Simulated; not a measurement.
Take CoAs3 (space group Im-3, No. 204; a = 8.1506 Å; non-magnetic) as the base. Axes: x, y, z lie along the cube axes.

Calculations: PBEsol, PAW, 420 eV (no spin-orbit coupling).

Strains are applied to the cell and any free atomic positions relax; under biaxial strain the out-of-plane vector relaxes too; under stress the whole cell relaxes.

One change was made to it. Results:

```csv
quantity,base,after
energy relative to the base (free energy F),0 meV/atom,+0.2 meV/atom
shortest interatomic distance,2.310 Å,2.304 Å
band gap,zero,zero
```

Name the change that was made.
A. biaxial strain −1.27 %, plane normal [110], relaxed out of plane
B. uniaxial stress, 1 GPa compression along z
C. isotropic strain +2.11 %
D. biaxial strain −1.99 %, plane normal [111], relaxed out of plane

B, uniaxial stress, 1 GPa compression along z. For comparison, the energy relative to the base in the other runs: isotropic strain +2.11 % gives +25 meV/atom; biaxial strain −1.99 %, plane normal [111], relaxed out of plane gives +12 meV/atom; biaxial strain −1.27 %, plane normal [110], relaxed out of plane gives +4.9 meV/atom.

Beyond what the load breaks, stability against distortions was not tested. Starting moments died away, wholly or in part, for the base; another magnetic solution may exist. All final runs are without spin polarisation. Gaps under 0.05 eV, about the width of the smearing, are given as zero. A zero or small gap of CoAs3 can be the functional's error rather than a property of the material.
